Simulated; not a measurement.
The parent structure is KTaO3 in the cubic perovskite structure (space group Pm-3m, No. 221; a = 4.0244 Å). Axes: x, y, z lie along the cube axes.

All numbers come from PBE (plane waves to 420 eV, PAW, without spin-orbit coupling).

Base values:

```
Quantity                          Value
-----------------------------  --------
Shortest interatomic distance   2.012 Å
Pressure                       0.1 kbar
Band gap                        2.16 eV
```

It is then changed as follows: compressive biaxial strain of 2.50 % in the plane normal to [111], as in epitaxy on a mismatched substrate; the out-of-plane cell vector and the atoms relax.

**Question.** Predict the new ratio −ε⊥/ε∥, shortest interatomic distance, pressure and band gap.

**Answer.** The ratio −ε⊥/ε∥ is 0.81; the shortest interatomic distance falls by 0.019 Å (2.012 Å → 1.993 Å); the pressure (mean of the normal stresses, compression positive) rises by 61.2 kbar to 61.3 kbar; the band gap falls by 0.01 eV (2.16 eV → 2.15 eV).

Spin-orbit coupling, missing from the scalar runs, can matter with Ta. Stability against distortions was not tested.

The program is a first-principles code.
